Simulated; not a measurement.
Some atoms of an NVE trajectory of WS2 (2H layers), cell W32S64, started from the crystal [in the run: it stayed crystalline; mean temperature 930 K (target 940 K); density 7.61 g/cm³, volume +2 % from the start crystal's; under uneven stress (diagonal components 0.8 GPa apart)]; time step 2.0 fs, velocity Verlet. Method: PBE + D3(BJ) (plane waves, PAW). On the run's last frame a denser k-mesh moved the forces by 0.034 eV/Å rms, the static pressure by -0.39 GPa and the free energy by -18 meV/atom, which is about how far such values are converged.

```
atom  mass (u)                  x y z (Å)                       v (Å/fs)                 F (eV/Å)
----  --------  -------------------------  -----------------------------  -----------------------
W11    183.840    2.94832 3.75731 9.07123     0.000530 0.000876 0.001354     2.5025 0.0865 0.2566
S15     32.060   -0.15990 7.57490 7.49377    0.007521 -0.008525 0.003951   0.4397 -0.2731 -0.9512
S32     32.060    3.11374 3.87429 1.39803     0.012237 0.001197 0.002177  -0.5172 -2.5131 -0.4614
S42     32.060  4.48877 10.19069 10.68836  -0.007837 -0.008638 -0.006561   1.1951 -0.9147 -0.5622
W45    183.840    4.59226 6.59670 8.97145   -0.000080 -0.000723 0.001079   -0.3493 -2.4537 1.2391
S77     32.060   12.40782 3.62033 4.52552   -0.008595 -0.003995 0.006783     1.7995 0.5681 0.9194
W81    183.840   10.96827 1.10801 9.19811     0.002142 0.002958 0.000368   -1.4021 -0.8210 1.1884
S92     32.060    9.62355 9.28139 1.28123   0.003647 -0.000660 -0.007957   -1.0912 -0.7092 1.0439
```

Question: Give their positions one step later.

Answer: x' = x + vΔt + FΔt²/(2m), with 1 eV/(Å·u) = 0.0096485 Å/fs².
| atom | x' y' z' (Å) |
|---|---|
| W11 | 2.94964 3.75907 9.07396 |
| S15 | -0.14460 7.55769 7.50110 |
| S32 | 3.13791 3.87517 1.40210 |
| S42 | 4.47381 10.17287 10.67490 |
| W45 | 4.59206 6.59500 8.97374 |
| S77 | 12.39171 3.61268 4.53964 |
| W81 | 10.97240 1.11384 9.19897 |
| S92 | 9.63019 9.27965 1.26594 |
